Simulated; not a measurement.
**Cd2SnO4 under a change: biaxial strain +0.68 %, plane normal [001], relaxed out of plane**

Take Cd2SnO4 (space group Pbam, No. 55; a = 5.571 Å, b = 9.929 Å, c = 3.199 Å) as the base. Axes: x, y, z lie along a, b, c of the conventional cell.

The change: biaxial strain +0.68 %, plane normal [001], relaxed out of plane (Cartesian); in-plane vectors clamped, the third vector and the atoms free.

The values are results of plane-wave PAW DFT at the PBEsol level (unnamed code 420 eV), no SOC, not measurements. Settings: 5×3×8 k-points, 0.05 eV Fermi–Dirac smearing.

The volume per atom goes up by 0.11 Å³ (12.64 Å³ → 12.75 Å³) and the shortest interatomic distance increases by 0.0078 Å to 2.068 Å. The band gap falls by 0.03 eV, from 0.48 eV to 0.45 eV and the width of the top valence band falls by 0.04 eV (0.50 eV → 0.46 eV). The electron mass (principal values) becomes 0.12, 0.13, 0.15 mₑ (at Γ) (base: 0.12, 0.14, 0.15 mₑ (at Γ)) and the out-of-plane strain comes out as -0.50 %. The mean in-plane stress (compression positive) is -1.8 GPa.

Effective masses come from finite differences of ±0.01 Å⁻¹. No phonon test of stability was made.
